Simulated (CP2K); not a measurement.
## A short convergence ladder for WS2 (P3m1, 6 atoms in the cell)

```
CELL_PARAMETERS angstrom
      3.14055     0.00000     0.00000
     -1.57028     2.71980     0.00000
      0.00000     0.00000    12.28304
ATOMIC_POSITIONS crystal
  W  0.33333 0.66667 0.25407
  W  0.66667 0.33333 0.75000
  S  0.33333 0.66667 0.87800
  S  0.66667 0.33333 0.37800
  S  0.66667 0.33333 0.12200
  S  0.33333 0.66667 0.62200
```

Base method: PBE, GPW, DZVP-MOLOPT-SR-GTH basis, GTH-PBE potentials (GTH_POTENTIALS) run with CP2K 2026.2.

Base settings: CUTOFF = 500 Ry; REL_CUTOFF = 50 Ry; SMEAR/METHOD = FERMI_DIRAC; ELECTRONIC_TEMPERATURE = 580.23 K; KPOINTS/SCHEME = MONKHORST-PACK 4 4 1; GAMMA_CENTERED = T; XC_FUNCTIONAL = PBE; W/BASIS_SET = DZVP-MOLOPT-SR-GTH; W/POTENTIAL = GTH-PBE-q14; S/BASIS_SET = DZVP-MOLOPT-SR-GTH.

**The width of Fermi-Dirac smearing**

The mesh stays at the base's, so the ladder's end is converged at best in this setting alone.

WS2 is a semiconductor: once the width is small against the gap, the bands are full or empty, and narrower widths need no finer mesh. In metals they do.

Only quantities that move along the ladder and can be compared are tabulated; pressure and forces are left out.

| ELECTRONIC_TEMPERATURE | free energy less the last step's (meV/atom) | energy extrapolated to zero width less the last step's (meV/atom) |
|---|---|---|
| 11604.5 K | -469.34 | 228.29 |
| 5802.26 K | -42.00 | 41.59 |
| 2320.9 K | -0.89 | 1.18 |
| 1160.45 K | -0.01 | 0.04 |
| 232.09 K | 0.00 | 0.00 |

Widest ELECTRONIC_TEMPERATURE that holds the energy extrapolated to zero width within 2 meV/atom of the last step, with all finer ones: 2320.9 K; the step before is off by 42 meV/atom.

Widest ELECTRONIC_TEMPERATURE that holds the free energy within 0.5 meV/atom of the last step, with all finer ones: 1160.45 K; the step before is off by 0.89 meV/atom.

On the base run: the starting cell has typed, rounded lattice constants, without a prior relaxation at this level. Its lattice was rescaled by up to half a per cent. One atom was moved a little off its site on purpose. Spin polarisation is off. Values carry the incompleteness of an atom-centred basis. In the base run, with a pressure of about 4 GPa the cell is away from its equilibrium volume at this level. In the base run, forces exceed 1 eV/Å.
